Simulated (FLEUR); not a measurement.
Worked example: self-consistent single point of KCdF₃ (Pm-3m, 5 atoms in the cell) in FLEUR.

Level of theory: PBEsol, all-electron FLAPW (FLEUR), scalar-relativistic valence.

The change in words: lattice scaled by 0.98. Reference geometry:
```yaml
crystal:
  lattice:
    - [4.38209, 0.00000, 0.00000]
    - [0.00000, 4.38209, 0.00000]
    - [0.00000, 0.00000, 4.38209]
  atoms:
    - { symbol: K, position: [0.00000, 0.00000, 0.00000] }
    - { symbol: Cd, position: [0.50000, 0.50000, 0.50000] }
    - { symbol: F, position: [0.00000, 0.50000, 0.50000] }
    - { symbol: F, position: [0.50000, 0.00000, 0.50000] }
    - { symbol: F, position: [0.50000, 0.50000, 0.00000] }
```

Reference input (self-consistent single point, DFT, PBEsol, all-electron FLAPW (FLEUR), scalar-relativistic valence): Kmax = 4.3 1/bohr; GmaxXC = 17.2 1/bohr; xcFunctional = PBEs; jspins = 1; l_soc = F; mode = hist; fermiSmearingEnergy = 0.00183747 Htr; mesh (inpgen div1-3) = 6 6 6; inpgen gamma flag = true; Gmax = 17.2 1/bohr; numbands = 0; maxIterBroyd = 25. This run's input differs from it in these lines:

```diff
@@ -3,5 +3,5 @@
 &input film=f /
-8.2809499535 0.0000000000 0.0000000000
-0.0000000000 8.2809499535 0.0000000000
-0.0000000000 0.0000000000 8.2809499535
+8.1153305764 0.0000000000 0.0000000000
+0.0000000000 8.1153305764 0.0000000000
+0.0000000000 0.0000000000 8.1153305764
 1.0
@@ -47,5 +47,5 @@
          <bravaisMatrix>
-            <row-1>    8.2809499535000004     0.0000000000000000     0.0000000000000000</row-1>
-            <row-2>    0.0000000000000000     8.2809499535000004     0.0000000000000000</row-2>
-            <row-3>    0.0000000000000000     0.0000000000000000     8.2809499535000004</row-3>
+            <row-1>    8.1153305763999999     0.0000000000000000     0.0000000000000000</row-1>
+            <row-2>    0.0000000000000000     8.1153305763999999     0.0000000000000000</row-2>
+            <row-3>    0.0000000000000000     0.0000000000000000     8.1153305763999999</row-3>
          </bravaisMatrix>
```

Log, with long lists cut:

```
 Iteration:     1   Distance:      13.51506682 me/bohr^3
 Iteration:     2   Distance:      11.74350068 me/bohr^3
 Iteration:     3   Distance:       5.98164124 me/bohr^3
 Iteration:     4   Distance:       5.14737657 me/bohr^3
 Iteration:     5   Distance:       1.99404323 me/bohr^3
   [... 7 lines left out ...]
 Iteration:    13   Distance:       0.00038402 me/bohr^3
 Iteration:    14   Distance:       0.00017229 me/bohr^3
 Iteration:    15   Distance:       0.00002499 me/bohr^3
 Iteration:    16   Distance:       0.00000608 me/bohr^3
 Run finished successfully
 Stop message:
   Structural relaxation: Done

[file out, last iteration]
             iter=     17
[...]
          total density-effective poten   -1.0618131640E+04
          total charge density-energy d   -2.1515576136E+02
 Updated energy parameters for spin:           1
[...]
 fermi energy and band-weighting factors:

[...]
FERMIE:
          first approx. to ef    (T=0)  :   0.098229 htr   (energy of the highest occ. eigenvalue)
          number of occ. states  (T=0)  :        480
          first approx. to seigv (T=0)  : -21.411729 htr
          sum of weights of occ. states :  24.000000
          sum of semicore charge        :   0.000000 e
FERHIS:  Fermi-Energy by histogram:
          bandgap                     :   0.112235 htr
   [... lines left out ...]
          charge neutrality (T=0)     :   0.000000    (zero if the highest occ. eigenvalue is "entirely" occupied)
 Direct bandgap for spin            1 :   0.19319797405132105       Htr
 ---->    free energy=                     -6493.6998697876 htr
   [... lines left out ...]
 TOTAL FORCE FOR ATOM TYPE=  1  X=  0.000   Y=  0.000   Z=  0.000
                       FX_TOT= 0.000000 FY_TOT= 0.000000 FZ_TOT= 0.000000
 TOTAL FORCE FOR ATOM TYPE=  2  X=  4.058   Y=  4.058   Z=  4.058
                       FX_TOT= 0.000000 FY_TOT= 0.000000 FZ_TOT= 0.000000
 TOTAL FORCE FOR ATOM TYPE=  3  X=  0.000   Y=  4.058   Z=  4.058
                       FX_TOT= 0.000000 FY_TOT= 0.000000 FZ_TOT= 0.000000
 Structural relaxation: Done
```

The run converged in 16 iterations. FLEUR gives forces in its relaxation mode, with a further iteration, so its stop message speaks of a relaxation. Against the reference run the free energy rises by 3.6 meV/atom and the gap on the mesh goes from 3.032 to 3.054 eV.

The starting cell comes from a database of computed structures (which also holds hypothetical and non-ambient phases and stackings), without a prior relaxation at this level. For this run, on top of that: lattice scaled by 0.98. Values depend on the basis (sphere radii, cutoffs, local orbitals), which need not be converged.

Cost on one core of a shared machine: roughly 70 s.
